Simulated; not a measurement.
# Si₃Ru₂ (Pbcn, No. 60)

All values below come from LDA (plane waves, PAW).

Numerical settings: plane-wave cutoff 500 eV, 4×6×8 k mesh (along the axes of the cell as run), gaussian smearing 0.02 eV, no spin polarisation, scalar-relativistic PAW data made under PBE.

Cell: relaxed at this level.

```
Property                              Result
---------------  ---------------------------
volume per atom                13.37 Å³/atom
band gap         0.53 eV (on the SCF k mesh)
```

Note: the relaxation could not lower the start's symmetry, so the cell can be a saddle point above a distorted one.

Spin–orbit coupling is not included.

The computed numbers hold no vibrational or temperature effects.

Cost on a shared machine: very roughly 80 core-minutes.

The program is a first-principles code.
